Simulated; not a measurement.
**KNbO3 under a change: O → S**

The parent structure is KNbO$_{3}$ (space group P4mm, No. 99; a = 3.9920 Å, c = 4.2285 Å).

Now apply this change: S takes the place of O on all its sites, then cell and atoms are relaxed.

The values are results of PBE, PAW, 420 eV (no spin-orbit coupling), earlier PAW set, not measurements. Settings: 10×10×8 k-points, 0.05 eV Fermi–Dirac smearing, for the changed cell.

The volume per atom rises by 12.07 Å³, from 13.48 Å³ to 25.55 Å³ and the density shrinks by 1.47 g/cm³ to 2.97 g/cm³. The c/a ratio grows by 0.152 to 1.211 and the shortest interatomic distance grows by 0.379 Å (1.832 Å → 2.211 Å). The band gap goes from 1.60 eV to zero.

Final structure:

```yaml
crystal:
  lattice:
    - [4.72523, 0.00000, 0.00000]
    - [0.00000, 4.72523, 0.00000]
    - [0.00000, 0.00000, 5.72129]
  atoms:
    - { symbol: Nb, position: [0.50000, 0.50000, 0.49192] }
    - { symbol: K, position: [0.00000, 0.00000, 0.95011] }
    - { symbol: S, position: [0.50000, 0.50000, 0.87836] }
    - { symbol: S, position: [0.50000, 0.00000, 0.39280] }
    - { symbol: S, position: [0.00000, 0.50000, 0.39280] }
```

No phonon test of stability was made. As relaxed here, KNbS3 is a hypothetical phase, not in the database extracts checked. All final runs are without spin polarisation. This is not the structure that KNbO3 has at room temperature and ambient pressure. The zero or small gap of KNbS3 can change with the level of theory.
